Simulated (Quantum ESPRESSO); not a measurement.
Several settings converged on a (001) slab of Ca(HO)2 (cut from a parent of space group no. 164; 5 atoms in the cell)

```yaml
crystal:
  lattice:
    - [3.56859, 0.00000, 0.00000]
    - [-1.78430, 3.09049, 0.00000]
    - [0.00000, 0.00000, 18.22191]
  atoms:
    - { symbol: Ca, position: [0.00000, 0.00000, 0.50000] }
    - { symbol: H, position: [0.66667, 0.33333, 0.38415] }
    - { symbol: H, position: [0.33333, 0.66667, 0.61585] }
    - { symbol: O, position: [0.66667, 0.33333, 0.43697] }
    - { symbol: O, position: [0.33333, 0.66667, 0.56303] }
```

Base method: PBEsol, GBRV 1.5 ultrasoft (PBESOL) pseudopotentials (plane waves; Quantum ESPRESSO).

Base settings: ecutwfc = 40 Ry; ecutrho = 200 Ry; occupations = smearing; smearing = fermi-dirac; degauss = 0.0036749 Ry; potentials = {Ca: ca_pbesol_v1.uspp.F.UPF, H: h_pbesol_v1.4.uspp.F.UPF, O: o_pbesol_v1.2.uspp.F.UPF}; K_POINTS = automatic 4 4 1 0 0 0; conv_thr = 1e-11 Ry; mixing_beta = 0.3.

The count of work is k-points × plane waves × bands × iterations; it is no time. Core times come from one kind of shared machine, to one figure; runs under 30 s give none.

**The vacuum**

The mesh stays at the base's, so the ladder's end is converged at best in this setting alone.

Only quantities that move along the ladder and can be compared are tabulated.

| vacuum between outermost atoms (Å) | free energy less the last step's (meV/atom) | largest difference of a force vector from the last step's (eV/Å) | gap on the mesh (eV) |
|---|---|---|---|
| 3.0 | -3.13 | 0.021 | 3.350 |
| 4.0 | -0.81 | 0.005 | 3.336 |
| 5.0 | -0.22 | 0.001 | 3.416 |
| 6.0 | -0.07 | 0.000 | 3.523 |
| 7.0 | -0.04 | 0.001 | 3.593 |
| 8.0 | -0.02 | 0.000 | 3.638 |
| 10.0 | -0.01 | 0.001 | 3.699 |
| 12.0 | -0.01 | 0.001 | 3.729 |
| 14.0 | 0.00 | 0.001 | 3.746 |
| 17.0 | -0.01 | 0.002 | 3.755 |
| 20.0 | 0.00 | 0.001 | 3.759 |
| 25.0 | -0.01 | 0.001 | 3.761 |
| 30.0 | 0.00 | 0.000 | 3.762 |

Smallest vacuum between outermost atoms (Å) that holds the forces within 0.01 eV/Å of the last step, with all finer ones: 4.0; the step before is off by 0.021 eV/Å.

Smallest vacuum between outermost atoms (Å) that holds the gap on the mesh within 0.05 eV of the last step, with all finer ones: 12.0; the step before is off by 0.063 eV.

Smallest vacuum between outermost atoms (Å) that holds the free energy within 1 meV/atom of the last step, with all finer ones: 4.0; the step before is off by 3.1 meV/atom.

**The plane-wave cutoff**

Moved along: ecutrho.

The mesh stays at the base's, so the ladder's end is converged at best in this setting alone.

Only quantities that move along the ladder and can be compared are tabulated.

| ecutwfc | free energy less the last step's (meV/atom) | largest difference of a force vector from the last step's (eV/Å) | gap on the mesh (eV) | count of work / last | core time / last (rough) |
|---|---|---|---|---|---|
| 20 Ry | 1251.09 | 0.298 | 3.342 | 0.24 | – |
| 24 Ry | 392.60 | 0.055 | 3.419 | 0.19 | – |
| 28 Ry | 108.95 | 0.015 | 3.631 | 0.22 | – |
| 34 Ry | 13.40 | 0.002 | 3.740 | 0.30 | – |
| 40 Ry | 5.25 | 0.006 | 3.746 | 0.42 | 0.4 |
| 48 Ry | 3.78 | 0.004 | 3.740 | 0.59 | 0.3 |
| 60 Ry | 0.94 | 0.002 | 3.774 | 0.82 | 0.5 |
| 80 Ry | 0.00 | 0.000 | 3.776 | 1.0 | 1 |

Coarsest ecutwfc that holds the forces within 0.02 eV/Å of the last step, with all finer ones: 28 Ry, at 0.22 of the last step's count of work; the step before is off by 0.055 eV/Å.

Coarsest ecutwfc that holds the free energy within 2 meV/atom of the last step, with all finer ones: 60 Ry; the step before is off by 3.8 meV/atom.

Coarsest ecutwfc that holds the gap on the mesh within 0.01 eV of the last step, with all finer ones: 60 Ry; the step before is off by 0.036 eV.

**The depth of the relaxed slab**

On a (001) slab of Ca(HO)2 (cut from a parent of space group no. 164; 10 atoms in the cell), and deeper slabs.

In this ladder: calculation = relax; tprnfor = default; tstress = default; forc_conv_thr = 0.00078 Ry/bohr.

Surface energy = (E_slab − N e_bulk)/2A, with e_bulk from the bulk crystal on its finest mesh (606 k-points); errors per atom of slab and bulk, whose meshes differ, grow with N.

The mesh stays at the base's, so the ladder's end is converged at best in this setting alone.

Only quantities that move along the ladder and can be compared are tabulated.

| atoms | surface energy (J/m²) | relaxation steps | core time / last (rough) |
|---|---|---|---|
| 10 | 0.105 | 8 | 0.3 |
| 15 | 0.087 | 8 | 0.6 |
| 20 | 0.069 | 8 | 0.7 |
| 25 | 0.050 | 8 | 1 |

State of the surface energy at the end of the ladder: still drifting one way, by 0.036 J/m² over the last two steps. The fall is nearly the same for each added layer, which is the mark of a bulk energy per atom that doesn't match the slabs', not of a surface that changes with depth. Deeper slabs would not cure it, and no row is a safe surface energy.

On the base run: the starting cell comes from a database of computed structures (which also holds hypothetical and non-ambient phases and stackings), without a prior relaxation at this level. The slab is cut from that crystal, and its faces are unrelaxed. Its lattice was rescaled by up to half a per cent. Spin polarisation is off, though cut faces can carry moments; a gap of a slab can lie between surface states.

Left out of this page: 1 run of the series outside the window shown, repeating another row's setting, or not comparable.
